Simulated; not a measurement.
Starting structure for a constructed model of the (111)A surface of zinc-blende BP, B-terminated, B trimer, 2x2 (bottom of the slab: 3 H on 4 bottom sites).

```
CELL_PARAMETERS angstrom
      6.43241     0.00000     0.00000
     -3.21621     5.57063     0.00000
      0.00000     0.00000    30.50000
ATOMIC_POSITIONS crystal
  P  0.00000 0.00000 0.31393
  P  0.50000 0.00000 0.31393
  P  0.00000 0.50000 0.31393
  P  0.50000 0.50000 0.31393
  B  0.33333 0.16667 0.33546
  B  0.83333 0.16667 0.33546
  B  0.33333 0.66667 0.33546
  B  0.83333 0.66667 0.33546
  P  0.33333 0.16667 0.40003
  P  0.83333 0.16667 0.40003
  P  0.33333 0.66667 0.40003
  P  0.83333 0.66667 0.40003
  B  0.16667 0.33333 0.42156
  B  0.66667 0.33333 0.42156
  B  0.16667 0.83333 0.42156
  B  0.66667 0.83333 0.42156
  P  0.16667 0.33333 0.48613
  P  0.66667 0.33333 0.48613
  P  0.16667 0.83333 0.48613
  P  0.66667 0.83333 0.48613
  B  0.00000 0.00000 0.50765
  B  0.50000 0.00000 0.50765
  B  0.00000 0.50000 0.50765
  B  0.50000 0.50000 0.50765
  P  0.00000 0.00000 0.57223
  P  0.50000 0.00000 0.57223
  P  0.00000 0.50000 0.57223
  P  0.50000 0.50000 0.57223
  B  0.33333 0.16667 0.59375
  B  0.83333 0.16667 0.59375
  B  0.33333 0.66667 0.59375
  B  0.83333 0.66667 0.59375
  P  0.33333 0.16667 0.65833
  P  0.83333 0.16667 0.65833
  P  0.33333 0.66667 0.65833
  P  0.83333 0.66667 0.65833
  B  0.16667 0.33333 0.67985
  B  0.66667 0.33333 0.67985
  B  0.16667 0.83333 0.67985
  B  0.66667 0.83333 0.67985
  H  0.00000 0.00000 0.26672
  H  0.50000 0.00000 0.26672
  H  0.00000 0.50000 0.26672
  B  0.24627 0.25373 0.73328
  B  0.24627 0.99255 0.73328
  B  0.50745 0.25373 0.73328
```

Level of theory: PBE (plane waves to 420 eV, PAW).

Slab: 46 atoms, 14.2 Å thick at the start with caps and adatoms; k 4x4x1, smearing 0.025 eV, dipole-corrected; 8 atoms held, the rest relaxed; symmetry of the start imposed; no spin, no spin-orbit, no U. Held atoms (counted from 1): 9, 10, 11, 12, 13, 14, 15, 16.

**Question.** Which atoms move most when this structure relaxes, how far, and what energy is gained?

**Answer.** the energy falls by 2.56 eV; like top atoms buckled by 0.5 Å. It is one candidate, not shown to be the stable structure of the face. Moves over a fifth of the largest (Å, atoms counted from 1):

```json
[
 {"atom": "B44", "Δx": "-0.12", "Δy": "-0.43", "Δz": "-0.27"},
 {"atom": "B46", "Δx": "0.12", "Δy": "-0.43", "Δz": "-0.27"},
 {"atom": "B40", "Δx": "0.00", "Δy": "-0.02", "Δz": "-0.33"},
 {"atom": "B45", "Δx": "0.00", "Δy": "-0.08", "Δz": "0.22"},
 {"atom": "B39", "Δx": "0.00", "Δy": "0.17", "Δz": "0.11"},
 {"atom": "P33", "Δx": "0.00", "Δy": "0.02", "Δz": "-0.19"},
 {"atom": "P4", "Δx": "0.00", "Δy": "0.00", "Δz": "-0.16"},
 {"atom": "P35", "Δx": "-0.05", "Δy": "-0.02", "Δz": "0.15"},
 {"atom": "P36", "Δx": "0.05", "Δy": "-0.02", "Δz": "0.15"},
 {"atom": "B29", "Δx": "0.00", "Δy": "0.01", "Δz": "-0.13"}
]
```

Path of the relaxation:

| step | E − E_final (eV) |
|---|---|
| 1 | 2.559 |
| 3 | 1.193 |
| 7 | 1.014 |
| 9 | 1.004 |
| 13 | 0.799 |
| 15 | 0.561 |
| 19 | 0.008 |
| 22 | 0.000 |
